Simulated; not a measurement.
**A self-consistent single point of WC (P-6m2, 2 atoms in the cell) with the unnamed code**

Method: PBE, PAW files (plane waves; the unnamed code).

The input file:

Unnamed-code input:
```yaml
crystal:
  lattice:
    - [2.907549, 0.000000, 0.000000]
    - [-1.453774, 2.518011, 0.000000]
    - [0.000000, 0.000000, 2.830638]
  atoms:
    - { symbol: W, position: [0.000000, 0.000000, 0.000000] }
    - { symbol: C, position: [0.666667, 0.333333, 0.500000] }
kpoints:
  mp_grid: { grid: [13, 13, 12] }
hamiltonian:
  xc: pbe
  pseudopotentials: { paw: { folder: ./paw }, kind: paw }
scf:
  occupations: { method: fermi_dirac, width: 0.136 }
output:
  forces: true
  eigenvalues: true
  stress: true
```

Log, with long lists cut:

```
WARN the atoms were moved onto the symmetric positions of the space group found under crystal.symmetry.tolerance 1.0e-5 (fractional …
WARN basis.ecutwfc = 420 eV, the default
Pseudopotentials: kind: paw
Pseudopotential: W, paw, valence charge 14
Pseudopotential: C, paw, valence charge 4
Crystal: 2 atoms, lattice volume = 20.724 Å³
Basis set: ecut = 420 eV, 405 PW (Γ), exchange–correlation on 40×40×40 points (8 copies of the dense FFT grid, shifted against one another)
Bands: 13, of which v1, the nominal top of the filled ones, is band 9 counted from 1 (8 counted from 0)
Symmetry: 12 space group operations
Space group: P-6m2 (ITA 187), of the structure as read, at distance tolerance 2.7e-5 Å
k-points: 147 of 2028 (time reversal used)
Initial density: superposition of atomic densities (chi_scale 0.1, normalization cell, long waves kept (reshape's long-wave potential 0.00 eV rms))
Initial wavefunctions: pseudopotential atomic-orbital guess
Eigensolver: davidson
Functional: x = pbe(κ = 0.804, μ = 0.2195149727645171), c = pbe(β = 0.06672455060314922)
SCF iter   1: F=—  HF=-10638.478075 eV  |F-HF|=—  |Δ(HF+E_count)|=         —  Δρ=1.37e-1  dr2=5.28e0  ethr=3.10e-3  ⟨swp⟩=5.0  Hψ=9222  notcnv=0
all-band conjugate gradients solve this SCF's bands
preconditioner: auto → none
SCF iter   2: F=—  HF=-10637.833691 eV  |F-HF|=—  |Δ(HF+E_count)|=   6.44e-1  Δρ=9.68e-2  dr2=2.70e0  ethr=3.10e-3  ⟨swp⟩=2.0  Hψ=3648  notcnv=0
SCF iter   3: F=—  HF=-10637.163049 eV  |F-HF|=—  |Δ(HF+E_count)|=   6.71e-1  Δρ=1.01e-2  dr2=2.42e-2  ethr=3.10e-3  ⟨swp⟩=2.3  Hψ=3308  notcnv=0
SCF iter   4: F=—  HF=-10637.160393 eV  |F-HF|=—  |Δ(HF+E_count)|=   2.66e-3  Δρ=1.13e-3  dr2=8.75e-5  ethr=1.34e-4  ⟨swp⟩=1.0  Hψ=3072  notcnv=0
SCF iter   5: F=—  HF=-10637.160557 eV  |F-HF|=—  |Δ(HF+E_count)|=   1.64e-4  Δρ=1.89e-4  dr2=2.60e-6  ethr=4.86e-7  ⟨swp⟩=2.1  Hψ=3005  notcnv=0
SCF iter   6: F=—  HF=-10637.160559 eV  |F-HF|=—  |Δ(HF+E_count)|=   1.65e-6  Δρ=2.95e-5  dr2=1.32e-7  ethr=5.56e-10  ⟨swp⟩=7.0  Hψ=9877  notcnv=0
SCF iter   7: F=-10637.160559 eV  HF=-10637.160559 eV  |F-HF|=1.89e-9  |Δ(HF+E_count)|=   1.35e-8  Δρ=4.98e-6  dr2=4.14e-9  ethr=5.56e-10  ⟨swp⟩=4.1  Hψ=5909  notcnv=0
SCF 1 converged in 7 iterations: F = -10637.160559 eV  dr2 = 4.14e-9
SCF converged after 7 iterations
Free energy (F): -10637.160559 eV
Harris-Foulkes:  -10637.160559 eV  (|F-HF|=1.89e-9)
Internal energy: -10637.142054 eV  (E = F + TS)
E sigma→0 (E₀):  -10637.151306 eV
Entropy (-TS):   -0.018505 eV (-9.252 meV/atom)
Fermi energy:    20.510106 eV
--- Per-component energies (eV) ---
  E_band       = -60.410146
  E_kinetic    = 509.660873
  E_local      = -600.619397  (includes V_loc(G=0)·N_el)
  E_nonlocal   = -2.750179
  E_hartree    = 246.876821
  E_xc         = -315.873074
  E_vxc        = -290.930244  (∫ρ·V_xc dr)
  E_paw        = -8677.423138  (= ΣΔE_a)
  E_vpaw       = -169.525836  (= ΣTr[D̂ρ^β])
  E_aug_tail   = 0.000165  (compensation charges beyond the density's cutoff)
  E_ewald      = -1797.014125
  E_smearing   = -0.018505  (= −TS)
  E_closure    = 0.000000  (closes the sum)
  Σ components = -10637.160559   (vs F -10637.160559, Δ=0.00e0)
--- Forces (eV/Å), atoms counted from 1 ---
  atom   1  W     -0.00000000     0.00000000     0.00000000
  atom   2  C     -0.00000000     0.00000000     0.00000000
  max |Σ_I F_I| component: 2.69e-16 eV/Å
--- Stress (GPa, compression-positive) ---
        5.965172       0.000000      -0.000000
        0.000000       5.965172      -0.000000
       -0.000000      -0.000000       7.127104
  P = ⅓ Tr σ = 6.3525 GPa (63.525 kbar)
  The stress holds the Pulay correction. Without it, at fixed plane waves, as pw.x and ABINIT print it: P = 6.1164 GPa
--- Band table (eV; the first three rows and the last of 147) ---
  k-point 0: bands = ["-53.4665", "-17.4521", "-17.3551", "-17.3551", "6.0115", "16.1617", "17.1155", "17.1155", "20.5840", "23.7303", "23.7303", "26.1097", "26.1097"]
  k-point 1: bands = ["-53.4637", "-17.5057", "-17.3505", "-17.3505", "6.1824", "16.0782", "17.1930", "17.1930", "20.5600", "23.1490", "23.1490", "26.4488", "26.4488"]
  k-point 2: bands = ["-53.4560", "-17.6500", "-17.3379", "-17.3379", "6.6742", "15.6912", "17.4149", "17.4149", "20.7381", "22.0943", "22.0943", "26.7187", "26.7187"]
  k-point 146: bands = ["-53.3607", "-18.0188", "-17.8816", "-17.7559", "9.4899", "13.3314", "15.0262", "18.8261", "19.7792", "24.9944", "26.8390", "27.8175", "29.7764"]
```

The run converged in 7 iterations.

The starting cell comes from a database of computed structures (which also holds hypothetical and non-ambient phases and stackings), without a prior relaxation at this level. Its lattice was rescaled by a random factor within 2.5 % of one. Spin-orbit coupling is off. Spin polarisation is off. With a pressure of about 6 GPa the cell is away from its equilibrium volume at this level. The unnamed code's pressure includes its estimate of the finite-basis (Pulay) stress.
